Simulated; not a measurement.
Three (110) junctions of the zinc blende or diamond type, all on the lattice of InP.

Plane-wave PAW runs of the program at 420 eV without spin–orbit coupling: superlattices relaxed at PBE give the line-up of the potential, and HSE06 the edges of the strained bulks, on coarser meshes and at the points of PBE's edges. Conduction edges are the lowest valleys, and lattices are PBE's, which mostly lie over measured ones. Materials are held in the type named, stable or not, and perovskites are cubic and untilted by symmetry.

```tsv
junction	valence offset (eV)	conduction offset (eV)
CdSe less CdS	+0.60	-0.08
InP less CdSe	+0.35	+0.20
```

Question: What does the direct junction give for InP less CdS, and how well does transitivity hold?

Answer: Valence +0.94 eV and conduction +0.12 eV. The two steps sum to +0.95 eV for the valence edge, so the direct junction departs by -0.01 eV, inside the rough 0.04 eV that the line-ups can be off.
